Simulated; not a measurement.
Pressure series in SnTe

The reference is SnTe in the rock salt structure (space group Fm-3m, No. 225).

```cif
data_Sn4Te4
_chemical_formula_sum 'Te4 Sn4'
_space_group_name_H-M_alt 'Fm-3m'
_space_group_IT_number 225
_space_group_name_Hall '-F 4 2 3'
_cell_length_a 6.36965
_cell_length_b 6.36965
_cell_length_c 6.36965
_cell_angle_alpha 90.000
_cell_angle_beta 90.000
_cell_angle_gamma 90.000
loop_
_atom_site_label
_atom_site_type_symbol
_atom_site_symmetry_multiplicity
_atom_site_Wyckoff_symbol
_atom_site_fract_x
_atom_site_fract_y
_atom_site_fract_z
_atom_site_occupancy
Te1 Te 4 a 0.00000 0.00000 0.00000 1
Sn1 Sn 4 b 0.50000 0.50000 0.50000 1
```
(The calculation used a cell of 2 atoms; values per cell refer to that cell.)

Cell and atoms are relaxed at each pressure.

Calculations: r2SCAN/PAW, no spin-orbit coupling.

Only one of these has a direct gap. Which?
A. P = 22.5 GPa
B. P = 9 GPa
C. P = 0.9 GPa

C, P = 0.9 GPa. Computed: P = 0.9 GPa: direct at L

With Te present, leaving out spin-orbit coupling can shift gaps and masses markedly. Each relaxation kept the symmetry of its starting cell; stability was not tested. The cell may lie outside the range where this phase exists.
